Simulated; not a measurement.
A bare Ta wire along [111], 31 atoms a period, stretched and compressed along its axis from its relaxed period of 2.821 Å, atoms relaxed at each length.

The numbers are results of PBE (plane waves to 420 eV, PAW), not measurements. Mesh 1×1×22. No spin polarisation, so a magnetic state wasn't tested. It repeats along c; a and b span vacuum. An idealised model, cut from the bulk lattice. Symmetry and one short period hold its shape; lower forms weren't sought. Values not marked SOC lack spin–orbit coupling. Buckling under compression is shut out by symmetry and the short period. Energies are free energies at a Fermi–Dirac width of 0.05 eV, from the unstrained cell.

```
strain (%)  energy (meV a period)  axial force (nN)
----------  ---------------------  ----------------
-3.0                          [?]               [?]
-1.5                          +69             -5.25
0.0                             0              0.00
+1.5                          +64             +4.70
+3.0                          [?]               [?]
+6.0                         +982            +18.12
```

Task: Some entries are withheld; supply them.

Result: 
- +3.0, energy (meV a period): +253
- +3.0, axial force (nN): +9.47
- -3.0, energy (meV a period): +280
- -3.0, axial force (nN): -11.04
